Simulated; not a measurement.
We look at the formation energy of BN (Fd-3c) from the elements. Reaction: B (R-3m) + 1/2 N2 (gas) → BN (Fd-3c). A negative value means that the right-hand side lies lower. The value is per atom of the solid.

BN (Fd-3c), 48 atoms in the cell; this is a structure built by hand that this text hasn't matched to a measured one, k-point mesh 5×5×5 on the run's own vectors.
```xyz
48
Lattice="8.7494 0.0000 0.0000 4.3747 7.5772 0.0000 4.3747 2.5257 7.1439" Properties=species:S:1:pos:R:3 pbc="T T T"
B     11.6581     5.8979     3.2869
N     11.6573     5.0663     4.4649
N     10.9367     7.1464     3.2882
B     10.9367     5.4814     5.6429
B     10.2154     7.5638     4.4649
N     10.2162     6.7303     5.6416
N      8.0288     3.8034     0.8930
B      9.4707     3.8020     0.8930
B      7.3067     5.0515     0.8930
N     10.1905     5.0515     0.8930
N      8.0288     6.2995     0.8930
B      9.4707     6.3009     0.8930
B      8.0280     2.1093     3.2869
N      9.4700     2.1097     3.2882
N      7.3083     2.5257     4.4649
B     10.1921     2.5257     4.4649
B      8.0280     2.9422     5.6429
N      9.4700     2.9417     5.6416
N      5.8415     5.8983     3.2882
B      5.8407     5.0649     4.4649
B      6.5620     7.1473     3.2869
N      6.5620     5.4823     5.6416
N      7.2826     7.5624     4.4649
B      7.2834     6.7308     5.6429
N      7.2826     3.3726     6.8602
B      7.2834     7.5906     0.8930
B      6.5620     4.6215     6.8589
N      6.5620     8.0080     2.0696
N     10.2162     2.5109     0.8930
B     10.2154     1.6793     2.0709
B      8.0280     8.8535     4.4649
N      9.4700     8.8549     4.4649
N     11.6830     2.5257     4.4649
B      5.8174     2.5257     4.4649
B     12.4027     3.7752     4.4649
N      5.0953     3.7738     4.4649
N      8.0288     7.1612     6.8602
B      9.4707     7.1607     6.8589
B     11.6814     5.0515     0.8930
N      5.8158     5.0515     0.8930
N     12.4035     5.4675     2.0696
B      5.0961     5.4679     2.0709
B     10.2154     3.3721     6.8589
N     10.2162     7.5920     0.8930
N     10.9367     4.6206     6.8602
B     10.9367     8.0071     2.0709
B      7.2834     2.5123     0.8930
N      7.2826     1.6789     2.0696
```

B (R-3m), 12 atoms in the cell, k-point mesh 8×8×8 on the run's own vectors. Conventional cell: a = 4.899 Å, b = 4.899 Å, c = 12.546 Å, α = 90.00°, β = 90.00°, γ = 120.00°.

An isolated N2 molecule (singlet) in a box of 11 × 11 × 13 Å.

Computed with an electronic-structure code (plane waves, PAW), the program's default PAW set, cutoff 420 eV. The structures are at rest with PBE; other levels are single points on them. HSE06 runs on coarser k-point meshes, mended by the PBE difference between the two meshes. Neutral cells; Fermi-Dirac smearing of at most 0.05 eV in the solids, energies taken to zero width. The lattices are those relaxed with PBE, so at other levels the solids can be strained, which adds to the spread. Larger cells are relaxed from a start prepared with the learned potential CHGNet, on a coarser mesh till forces fall under 0.03 eV/Å, which some starts already meet. A dispersion term (D3(BJ), or D4 for r2SCAN) was computed beside these levels and is taken off wherever the name lacks it. No zero-point or thermal terms. Cells are local rest points, mostly with their start's symmetry.

What is the computed value (HSE06)?

-1.17 eV/atom, for B (R-3m) + 1/2 N2 (gas) → BN (Fd-3c).

What do the other levels give, and how wide is the spread?


| Method | value (eV/atom) | less HSE06 |
|---|---|---|
| PBE | -1.09 | 0.08 |

The levels shown span 0.08 eV/atom, from HSE06 (-1.17) to PBE (-1.09).

The program is a first-principles code.
